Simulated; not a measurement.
A junction of MgTe and CdSe (zinc blende or diamond type) with the (110) plane, the lattice of GaSb, plain interfaces has a valence offset of -0.27 eV and a conduction offset of -1.79 eV (CdSe less MgTe; cell of 7/7 layers).

Plane-wave PAW runs of the program at 420 eV without spin–orbit coupling: superlattices relaxed at PBE give the line-up of the potential, and HSE06 the edges of the strained bulks, on coarser meshes and at the points of PBE's edges. Conduction edges are the lowest valleys, and lattices are PBE's, which mostly lie over measured ones. Materials are held in the type named, stable or not, and perovskites are cubic and untilted by symmetry.

The pair is picked from cases where an offset moves by 0.05 eV or more; larger jumps than 0.2 eV per 1 % of strain, or 0.6 eV, are left out as doubtful line-ups.

Question: How do they change on going to the lattice of MgTe, all else kept?

Answer: The valence offset moves by +0.49 eV to +0.22 eV, and the conduction offset moves by -0.19 eV to -1.98 eV; the alignment goes from staggered or broken to straddling.
